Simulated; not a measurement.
Base system: MoSe2 in the 2H-MoS2 type structure (space group P6_3/mmc, No. 194; a = 3.2278 Å, c = 12.3469 Å; layered, stacked along the Cartesian z axis).

Structures relaxed with PBEsol-D3(BJ)/PAW, no spin-orbit coupling.

Base:

Simulated powder pattern, Co Kα, λ = 1.79026 Å (kinematic, ideal powder, no thermal factors, no anomalous dispersion; the 8 strongest lines at most, above 2 %, up to 2θ = 90°):

```csv
2θ (°),I/Imax (%),hkl
16.67,32,(002)
37.35,36,(100)
45.55,100,(103)
51.57,7.3,(006)
57.85,27,(105)
67.37,26,(110)
85.12,17,(203)
89.64,9.9,(116)
```

The change: full substitution Se → Os; the structure is relaxed again.

**Question.** Where do the lines fall after the change?

**Answer.** 
Simulated powder pattern, Co Kα, λ = 1.79026 Å (kinematic, ideal powder, no thermal factors, no anomalous dispersion; the 8 strongest lines at most, above 2 %, up to 2θ = 90°):

| 2θ (°) | I/Imax (%) | hkl |
|---|---|---|
| 15.70 | 15 | (002) |
| 44.58 | 24 | (100) |
| 45.34 | 4.9 | (101) |
| 48.37 | 26 | (006) |
| 51.07 | 100 | (103) |
| 61.37 | 3.2 | (105) |
| 67.88 | 15 | (106) |
| 82.15 | 18 | (110) |

The indices refer to each structure's own conventional cell; one index is shown for lines that coincide.

Stability against distortions was not tested. As relaxed here, MoOs2 is a hypothetical phase, not in the database extracts checked. The final runs are not spin-polarised. MoOs2 changed shape or symmetry markedly on relaxing and may have left the parent's structure type. The program warned that a D3 coordination switch lies within reach, so dispersion energies are less smooth here.
